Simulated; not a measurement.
# Migration barriers: interstitial H in Cd(GaSe2)2 (I-4), charge state +1

Defect migration in Cd(GaSe2)2 (I-4): interstitial H, charge state +1. All values below come from PBE, PAW (plane waves to 420 eV).

Cell of 56 host sites held at the relaxed PBE lattice; the Γ point alone; Fermi-Dirac width 0.01 eV, spin-restricted; finite-size errors left in. No zero-point or tunnelling terms. The charge state is imposed; whether it is stable for some Fermi level was not computed. Sites that were not tried may lie lower.

Barriers: single points on a 2×2×2 k-point mesh shifted by half a step at the bands' geometries.

| Route | Start site over the lowest site run (eV) | Hop (Å) | Forward barrier (eV) | Backward barrier (eV) | Neighbours at the start | Neighbours at the saddle | Saddle order | Forward, on the band's own sampling (eV) |
|---|---|---|---|---|---|---|---|---|
| a concerted move, in which H travels most | 0.00 | 2.09 | 0.30 | 0.30 | Se at 1.49 Å | Se at 1.78, Se at 1.84 Å | not checked | 0.33 |

Paths come from nudged elastic bands with a climbing image. The hop links sites that are equivalent by the fourfold rotoinversion of I-4, so repeating it only takes H round a closed ring. Long-range migration also needs other hops, which were not computed and may have higher barriers.
